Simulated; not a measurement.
# Element substitutions in hypothetical P6_3/mmc SiS2

Take SiS2 in the 2H-MoS2 type structure (space group P6_3/mmc, No. 194; a = 3.1791 Å, c = 11.3153 Å; a hypothetical phase, not in the database extracts checked; layered, stacked along the Cartesian z axis) as the base.

Each row replaces one element on all its sites; cell and atoms are relaxed.

Method: Kohn–Sham DFT with the PBEsol-D3(BJ) functional, run with PAW and 420 eV plane waves, without spin-orbit coupling.

Candidates:
(a) Si → H
(b) Si → Pt
(c) Si → Pb

Base values:

* **Lattice parameter a**: 317.9 pm

**Question.** Order them by lattice parameter a, highest first.

**Answer.** (c) Si → Pb (374.8 pm), (b) Si → Pt (335.3 pm), (a) Si → H (315.0 pm)

No symmetry-breaking start was tried, so stability is untested. As relaxed here, HS2, PtS2 and PbS2 are hypothetical phases, not in the database extracts checked. The final runs are not spin-polarised. HS2, PtS2 and PbS2 changed shape or symmetry markedly on relaxing and may have left the parent's structure type.
